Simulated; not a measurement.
Start of a relaxation of rock-salt WN (1 1 1) on alpha cristobalite (1 0 1) (film strained to the substrate, started from cuts of the bulks and a machine-learned relaxation; slabs Si16O32 and N24W24, which can lie off the formulas), prepared with a machine-learned potential:

```xyz
96
Lattice="8.7310 0.0000 -0.0068 0.0000 5.0831 0.0249 1.4320 -2.3981 29.0000" Properties=species:S:1:pos:R:3 pbc="T T T"
Si     0.7608     3.7127     1.6847
Si     4.4365     1.4806     0.6662
Si     4.3924     1.5466     3.8612
Si     8.6890     3.4337     4.5949
O      2.1599     3.1023     1.5556
O      4.7759     2.9340     4.5931
O      4.5786     1.7750     2.2365
O      9.0453     0.1236     1.1782
O      4.3716     4.8723     0.6865
O      8.5258     3.4664     2.9630
O      0.4246     1.9363     5.0028
O      2.8581     1.1354     4.2049
Si     5.6624     4.1071     5.2768
Si     1.6552     0.9154     5.2815
Si     1.6784     1.5142     8.2861
Si     5.7005     3.8934     8.3712
O      7.2470     3.7544     5.2498
O      2.0501     3.0493     8.6586
O      2.2245     1.1524     6.7918
O      5.4010     0.3846     4.3954
O      1.0740     4.4848     5.1527
O      5.2393     4.2705     6.8484
O      6.3553     2.4063     8.4023
O      8.7959     1.3864     8.2982
Si     2.8418     4.0525     9.6573
Si     7.3840     1.3521     9.0857
Si     7.3476     1.6265    12.2557
Si     2.8028     3.5092    12.7880
O      4.4334     3.9341     9.3831
O      7.6519     3.0737    12.9237
O      7.6264     1.6981    10.6611
O      2.3506     0.5005     9.3735
O      6.7914    -0.1445     8.9309
O      2.5245     3.6281    11.1939
O      3.3327     2.0263    13.1979
O      5.7843     1.2502    12.4979
Si     8.5733    -0.9104    13.6608
Si     4.5285     0.9613    13.4873
Si     4.6227     1.1891    16.5864
Si     8.5524     3.9218    16.8088
O      1.4156     3.7908    13.5861
O      4.4660     2.8543    16.7919
O      5.0728     0.9967    15.0249
O      8.3265     0.5310    12.9544
O      3.9537    -0.5234    13.2048
O      8.1216    -0.8187    15.2318
O      9.9937     3.0399    16.7729
O      3.0928     0.5149    16.7940
N      5.7842     2.1176    20.1265
N      2.9313     2.1829    20.1098
N      4.3656    -0.4977    20.0687
N      8.8676     2.1893    20.1857
N      1.5769    -0.5163    20.0495
N      7.2200    -0.5476    20.0907
N      5.8292     0.6258    22.8958
N      2.8387     0.5037    23.1632
N      4.3696     2.7789    22.9366
N      8.9060     0.5593    23.1226
N      1.4833     2.9282    22.9220
N      7.4025     2.7919    22.9008
N      6.0179    -1.0277    25.5219
N      3.1280    -1.0319    25.6878
N      4.3762     1.1933    25.6409
N      9.2713    -1.4216    26.3635
N      1.5203     1.1804    25.8256
N      7.4301     1.1845    25.5859
N      5.8510     2.1484    28.3279
N      2.9264     2.2500    27.8764
N      4.6314    -0.5485    28.4289
N      8.5592     2.1168    28.4908
N      1.5484     0.0781    28.7306
N      7.2084    -0.4972    28.5820
W      5.8029     0.4741    18.8121
W      2.9354     0.4992    18.7735
W      4.4257     2.9666    18.7612
W      8.7036     0.3347    18.9327
W      1.4989     2.8854    18.7508
W      7.3582     2.8692    18.8941
W      5.8463    -1.2126    21.6818
W      2.9661    -1.2086    21.7196
W      4.2960     1.1640    21.3938
W      8.7387    -1.1675    21.5582
W      1.4970     1.1072    21.5365
W      7.3540     1.2003    21.3971
W      5.8910     2.2023    24.5446
W      2.8471     2.2983    24.5406
W      4.4225    -0.5209    24.0419
W      8.8875     2.3462    24.6327
W      1.3674    -0.4699    24.5803
W      7.3117    -0.4876    23.9146
W      6.0235     0.5056    27.1552
W      3.1296     0.3334    27.3955
W      4.6164    -2.1573    26.8208
W      8.6841     0.4781    27.2754
W      1.3627    -1.8466    28.3365
W      7.3226    -2.0956    27.0241
```

Method: PBE (plane waves to 420 eV, PAW). Spin–orbit coupling is left out; the runs are not spin-polarised. Its k-point mesh 3×5×1, Fermi–Dirac width 0.05 eV.

Held fixed: cell quantities a, b, gamma; free forces relaxed under 0.04 eV/Å.

What does it relax into, and how much energy is released?

The energy falls by 7.243 eV, and the end has space group P1.

```xyz
96
Lattice="8.7296 0.0001 0.1538 0.0005 5.0830 -0.0314 1.9652 -2.7195 29.0173" Properties=species:S:1:pos:R:3 pbc="T T T"
Si     1.0453     2.7568     1.6512
Si     4.0563     1.7912     1.0379
Si     4.8603     1.3662     4.0337
Si     9.2965     2.9457     4.7934
O      2.6595     2.6080     1.3959
O      5.2443     2.7035     4.8713
O      4.9408     1.7128     2.4210
O      9.2334    -0.7578     1.8143
O      3.6049     5.2778     0.7040
O      9.4654     2.2736     3.3194
O      1.0304     1.7262     5.6204
O      3.3416     0.9554     4.4380
Si     6.2464     3.9188     5.2770
Si     2.1434     0.5308     5.4581
Si     2.2898     0.5616     8.4902
Si     6.4049     3.9735     8.4104
O      7.7680     3.4183     5.0254
O      3.2582     1.7248     9.0602
O      2.7253     0.2437     6.9474
O      5.9026     0.1472     4.3810
O      1.5163     4.2450     4.8221
O      6.0528     4.2973     6.8462
O      7.4718     2.7411     8.4589
O      9.4731     1.0332     8.6921
Si     3.5901     3.1598     9.7361
Si     8.0364     1.4644     9.3031
Si     8.0348     1.6261    12.4580
Si     3.6132     3.3185    12.9242
O      5.0614     3.6061     9.2297
O      8.3602     3.0047    13.2449
O      8.2007     1.8837    10.8607
O      2.4767    -0.8061     9.3497
O      7.0143     0.2139     9.1506
O      3.5543     2.9753    11.3380
O      4.1057     1.9805    13.7037
O      6.4952     1.2205    12.7535
Si     9.3336    -0.8857    13.7930
Si     5.2624     0.8359    13.7366
Si     5.2640     0.9794    16.7716
Si     9.0642     3.9444    16.8405
O      2.1510     3.7485    13.4661
O      5.0264     2.6757    16.8953
O      5.8256     0.6727    15.2637
O      9.0742     0.4550    12.9064
O      4.6711    -0.5674    13.1960
O      8.9555    -0.5437    15.3477
O     10.5353     3.0379    16.8558
O      3.6373     0.3996    16.7758
N      5.7946     1.9833    20.4795
N      3.1240     1.9118    20.2020
N      4.3705    -0.5497    20.0687
N      8.9300     2.1080    20.1743
N      1.7673    -0.8370    19.9758
N      7.4680    -1.0594    19.9057
N      6.0579     0.3908    23.0025
N      2.8740     0.3051    23.0751
N      4.4473     2.7492    22.7450
N      8.8032     0.3745    23.0883
N      1.4762     2.7741    22.7263
N      7.4106     2.9361    22.7553
N      5.8779    -1.2743    25.7590
N      2.9494    -1.1862    25.5666
N      4.5217     1.1050    25.3747
N      8.7175    -1.2542    25.9689
N      1.3424     1.1382    25.4809
N      7.3047     1.1818    25.6813
N      5.6220     2.2845    28.3167
N      2.7312     2.2671    27.9142
N      4.1271    -0.3755    27.7735
N      8.6694     2.1150    28.5302
N      1.8607    -0.7653    29.6353
N      6.9414    -0.4705    28.5746
W      6.1657     0.4288    19.0774
W      3.1415     0.3599    18.5715
W      4.7772     2.8644    18.7785
W      8.9503     0.2474    19.0953
W      1.8011     2.6870    18.5631
W      7.6983     2.6509    18.4620
W      6.0056    -1.1735    21.4577
W      3.0337    -1.1960    21.5416
W      4.4479     0.9283    21.6635
W      8.8881    -1.1414    21.5186
W      1.5695     1.0734    21.4157
W      7.5363     1.1499    21.5194
W      5.9380     2.2570    24.2004
W      2.9151     2.2478    24.2265
W      4.4818    -0.6721    24.2015
W      8.7901     2.1931    24.4258
W      1.3737    -0.6840    24.3226
W      7.3707    -0.6755    24.4183
W      5.7745     0.6071    27.1340
W      2.9337     0.7281    26.6857
W      4.2846    -2.1959    26.8763
W      8.3924     0.4662    27.3502
W      1.5686    -2.5092    29.3398
W      7.3035    -2.2689    27.2602
```
